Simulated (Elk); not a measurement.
Elk run on LiCa6Ge (Fm-3m, 8 atoms in the cell): self-consistent single point.

Method of the run: PBEsol, all-electron FP-LAPW, Elk's shipped species files, APW+lo basis with extra local orbitals (Elk).

The change in words: lattice scaled by 0.98. Reference geometry:
```yaml
crystal:
  lattice:
    - [0.00000, 5.09675, 5.09675]
    - [5.09675, 0.00000, 5.09675]
    - [5.09675, 5.09675, 0.00000]
  atoms:
    - { symbol: Li, position: [0.50000, 0.50000, 0.50000] }
    - { symbol: Ca, position: [0.50000, 0.00000, 0.00000] }
    - { symbol: Ca, position: [0.50000, 0.00000, 0.50000] }
    - { symbol: Ca, position: [0.00000, 0.50000, 0.50000] }
    - { symbol: Ca, position: [0.00000, 0.50000, 0.00000] }
    - { symbol: Ca, position: [0.50000, 0.50000, 0.00000] }
    - { symbol: Ca, position: [0.00000, 0.00000, 0.50000] }
    - { symbol: Ge, position: [0.00000, 0.00000, 0.00000] }
```

Reference input (self-consistent single point, DFT, PBEsol, all-electron FP-LAPW, Elk's shipped species files, APW+lo basis with extra local orbitals): xctype = 22; rgkmax = 7.5; stype = 0; swidth = 0.00734986 Ha; ngridk = 4 4 4; tforce = true; gmaxvr = 18 1/bohr; lmaxapw = 10; lmaxo = 8; nxlo = 2; lorbcnd = true; lradstp = 2. This run's input differs from it in these lines:

```diff
@@ -46,5 +46,5 @@
 avec
-    0.0000000000    9.6314710743    9.6314710743
-    9.6314710743    0.0000000000    9.6314710743
-    9.6314710743    9.6314710743    0.0000000000
+    0.0000000000    9.4388418418    9.4388418418
+    9.4388418418    0.0000000000    9.4388418418
+    9.4388418418    9.4388418418    0.0000000000
```

Log, with long lists cut:

```
│ Self-consistent loop started │
│ Loop number : 1 │
 total energy                :     -6191.44221602
│ Loop number : 2 │
 total energy                :     -6191.33745349
RMS change in Kohn-Sham potential (target) :    4.569317800     (  0.1000000000E-05)
Absolute change in total energy (target)   :   0.1047625351     (  0.1000000000E-03)
│ Loop number : 3 │
 total energy                :     -6188.20645548
RMS change in Kohn-Sham potential (target) :    2.500261556     (  0.1000000000E-05)
Absolute change in total energy (target)   :    3.157188640     (  0.1000000000E-03)
│ Loop number : 4 │
   [... lines left out ...]
Absolute change in total energy (target)   :   0.2063862195E-02 (  0.1000000000E-03)
│ Loop number : 14 │
 total energy                :     -6182.39787755
RMS change in Kohn-Sham potential (target) :   0.1841559722E-05 (  0.1000000000E-05)
Absolute change in total energy (target)   :   0.4648162394E-03 (  0.1000000000E-03)
│ Loop number : 15 │
 total energy                :     -6182.39781392
RMS change in Kohn-Sham potential (target) :   0.4650434070E-06 (  0.1000000000E-05)
Absolute change in total energy (target)   :   0.5257945668E-04 (  0.1000000000E-03)
Convergence targets achieved

│ Loop number : 16 │

Energies :
 Fermi                       :     0.147383689030
 total energy                :     -6182.39782323

Density of states at Fermi energy :    232.0998880
 (states/Hartree/unit cell)

Estimated indirect band gap :   0.4119748482E-02
 from k-point      4 to k-point      4
Estimated direct band gap   :   0.4119748482E-02
 at k-point      4

Charges :
 core                        :    78.00000000
 valence                     :    77.00000000
 interstitial                :    13.60997838
 muffin-tins (core leakage)
  species :    1 (Li)
   atom    1                 :    2.122749690     (   0.000000000    )
  species :    2 (Ca)
   atom    1                 :    18.15444519     (  0.1982551012E-07)
   atom    2                 :    18.15444519     (  0.1982551012E-07)
   [... lines left out ...]
   total force               :     0.00000000   -0.00000000   -0.00000000
   total magnitude           :     0.00000000
 species :    3 (Ge)
  atom :    1
   Hellmann-Feynman          :    -0.00000000   -0.00000000    0.00000000
   IBS                       :     0.00000000    0.00000000    0.00000000
   total force               :    -0.00000000   -0.00000000    0.00000000
   total magnitude           :     0.00000000
```

The run converged in 16 iterations. The count includes the last loop, which Elk runs after its targets are met. Against the reference run the total energy drops by 2.8 meV/atom.

The starting cell comes from a database of computed structures (which also holds hypothetical and non-ambient phases and stackings), without a prior relaxation at this level. For this run, on top of that: lattice scaled by 0.98. Values depend on the basis (sphere radii, cutoffs, local orbitals), which need not be converged. The log's line on a gap gives a spacing of levels on this mesh, which the program prints for metals too.

Cost on one core of a shared machine: roughly 4 min.
